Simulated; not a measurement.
Start of a relaxation of fcc Pt (1 1 1) on wurtzite AlN (0 0 1) (film strained to the substrate, started from cuts of the bulks and a machine-learned relaxation; slabs Al18N18 and Pt16, which can lie off the formulas), prepared with a machine-learned potential:

```xyz
52
Lattice="5.4218 0.0000 0.0033 2.7109 4.6954 0.0026 -0.2110 -1.4297 24.7990" Properties=species:S:1:pos:R:3 pbc="T T T"
Al     4.5666     1.5782     1.7170
Al     1.8569    -0.0202     1.7178
Al     7.2847     3.1281     1.6331
Al     6.3477     1.5735     4.2040
Al     3.6372    -0.0059     4.2029
Al     3.6231     3.1311     4.1889
N      4.5397     1.5621     3.6564
N      1.8291     0.0051     3.6558
N      7.2415     3.1317     3.6068
N      6.3688     1.5289     1.1939
N      3.6572     0.0302     1.1878
N      3.6819     3.1271     1.2483
Al     4.5257     1.5675     6.6907
Al     1.8148     0.0001     6.6905
Al     7.2382     3.1316     6.7042
Al     6.3298     1.5643     9.1805
Al     3.6222     0.0022     9.1804
Al     3.6231     3.1280     9.1823
N      4.5247     1.5656     8.6109
N      1.8143    -0.0008     8.6128
N      7.2368     3.1306     8.6230
N      6.3369     1.5700     6.1280
N      3.6256    -0.0024     6.1266
N      3.6190     3.1318     6.1181
Al     4.5294     1.5626    11.6935
Al     1.8133    -0.0034    11.6696
Al     7.2373     3.1232    11.6738
Al     6.3651     1.5471    14.2734
Al     3.6202    -0.0257    14.2058
Al     3.6160     3.1311    14.2453
N      4.5343     1.5518    13.6075
N      1.8179    -0.0187    13.5654
N      7.2369     3.1150    13.5713
N      6.3300     1.5610    11.0979
N      3.6251     0.0004    11.1004
N      3.6251     3.1225    11.1000
Pt     4.7446     1.7182    16.4732
Pt     3.3868    -0.6298    16.5857
Pt     2.0383     1.7145    16.5501
Pt     0.6729    -0.6298    16.5547
Pt     2.0277     0.1492    18.9744
Pt     3.3941     2.5066    18.9653
Pt     4.7409     0.1559    18.9474
Pt     6.0963     2.4986    18.9752
Pt     7.4456     3.2986    21.3891
Pt     6.0697     0.9361    21.3414
Pt     4.7289     3.2974    21.4683
Pt     3.3786     0.9264    21.3072
Pt     4.6370     1.6799    23.7299
Pt     3.3478    -0.7511    23.9717
Pt     2.0097     1.6820    23.5685
Pt     0.6370    -0.5748    23.9825
```

Calculation: PBE (plane waves to 420 eV, PAW). Scalar-relativistic, without spin–orbit coupling; the runs are not spin-polarised. Its k-point mesh 6×6×1, Fermi–Dirac width 0.05 eV.

Held fixed: cell quantities a, b, gamma; free forces relaxed under 0.04 eV/Å.

### Question
What does it relax into, and how much energy is released?

### Answer
The energy falls by 0.543 eV, and the end has space group P1.

```xyz
52
Lattice="5.4216 -0.0001 0.0442 2.7107 4.6953 0.0352 -0.0240 -1.3657 24.9661" Properties=species:S:1:pos:R:3 pbc="T T T"
Al     4.7117     1.6080     1.8013
Al     2.0025     0.0427     1.7727
Al     7.4251     3.1749     1.6234
Al     6.5067     1.6154     4.2705
Al     3.7953     0.0210     4.2454
Al     3.7700     3.1666     4.2519
N      4.6950     1.6017     3.7027
N      1.9854     0.0377     3.6738
N      7.4065     3.1686     3.6123
N      6.4872     1.5497     1.2427
N      3.7797     0.1071     1.2081
N      3.8848     3.1731     1.2265
Al     4.6689     1.5941     6.7542
Al     1.9582     0.0289     6.7312
Al     7.3796     3.1591     6.8071
Al     6.4509     1.5854     9.2873
Al     3.7444     0.0269     9.2622
Al     3.7476     3.1500     9.2700
N      4.6525     1.5890     8.6699
N      1.9420     0.0238     8.6497
N      7.3631     3.1543     8.7162
N      6.4867     1.6041     6.1854
N      3.7748     0.0214     6.1593
N      3.7600     3.1615     6.1670
Al     4.6288     1.5830    11.7980
Al     1.9146     0.0158    11.7503
Al     7.3379     3.1448    11.8002
Al     6.4394     1.5709    14.3635
Al     3.6928    -0.0037    14.3082
Al     3.6860     3.1542    14.3374
N      4.6138     1.5786    13.7406
N      1.8994     0.0088    13.6560
N      7.3205     3.1407    13.7063
N      6.4334     1.5814    11.2010
N      3.7304     0.0237    11.1779
N      3.7320     3.1431    11.1840
Pt     4.7552     1.7145    16.7628
Pt     3.3998    -0.6285    16.7392
Pt     2.0391     1.7079    16.6877
Pt     0.6833    -0.6396    16.6867
Pt     2.0162     0.1377    19.2021
Pt     3.3799     2.4869    19.1864
Pt     4.7275     0.1436    19.2140
Pt     6.0784     2.4821    19.2119
Pt     7.4352     3.2969    21.5561
Pt     6.0450     0.9379    21.6254
Pt     4.7058     3.2774    21.7055
Pt     3.3607     0.9054    21.6113
Pt     4.5886     1.8336    24.1559
Pt     3.4177    -0.6250    24.1374
Pt     2.0009     1.8280    23.7635
Pt     0.7154    -0.4207    24.1209
```
